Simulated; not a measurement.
## Mg2FeH6 under a change: P = −1 GPa

Take Mg$_{2}$FeH$_{6}$ (space group Fm-3m, No. 225; a = 6.344 Å) as the base.

It is then changed as follows: a negative pressure of −1 GPa.

Calculations: DFT with PBEsol, PAW potentials and a 420 eV plane-wave cutoff, spin-orbit coupling left out. Γ-centred 9×9×9 mesh, Fermi–Dirac width 0.05 eV.

- Volume per atom: 7.18 Å³ (base 7.09 Å³)
- Density: 2.84 g/cm³ (base 2.87 g/cm³)
- Enthalpy H = E + PV relative to the base's energy: -0.04 eV/atom
- Band gap: 1.79 eV (base 1.80 eV)
- Gap character: direct at X (base direct at X)
- Width of the top valence band: 0.77 eV (base 0.78 eV)
- Electron mass (principal values): 0.64, 0.64, 2.9 mₑ (base 0.64, 0.64, 2.9 mₑ)

Masses are band curvatures over ±0.01 Å⁻¹ around the edge. Relaxations keep the symmetry of their start, so a distortion to a lower symmetry or another phase is not found. In one run the seeded moments were lost during the SCF. Run without spin polarisation: Mg2FeH6.
